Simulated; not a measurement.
**BAs: response to strain**

Consider BAs in the zinc blende structure (space group F-43m, No. 216; a = 4.768 Å).

Strains are applied to the cell and any free atomic positions relax.

Method: DFT with PBEsol, PAW potentials and a 420 eV plane-wave cutoff, no spin-orbit coupling.

Notes on the quantities. energy relative to the base: free energy F.

```tsv
case	shortest interatomic distance	pressure	energy relative to the base
base	3.901 bohr	0.00 GPa	0 meV/atom
isotropic strain −2.50 %	3.804 bohr	12.44 GPa	+36 meV/atom
isotropic strain −2.00 %	3.823 bohr	9.62 GPa	+23 meV/atom
isotropic strain −1.50 %	3.843 bohr	6.98 GPa	+13 meV/atom
isotropic strain −1.00 %	3.862 bohr	4.50 GPa	+5.5 meV/atom
isotropic strain +1.00 %	3.940 bohr	-3.94 GPa	+5.2 meV/atom
isotropic strain +1.50 %	3.960 bohr	-5.72 GPa	+11 meV/atom
isotropic strain +2.00 %	3.979 bohr	-7.38 GPa	+20 meV/atom
isotropic strain +2.50 %	3.999 bohr	-8.93 GPa	+31 meV/atom
isotropic strain +3.00 %	4.018 bohr	-10.37 GPa	+44 meV/atom
```

No phonon test of stability was made.
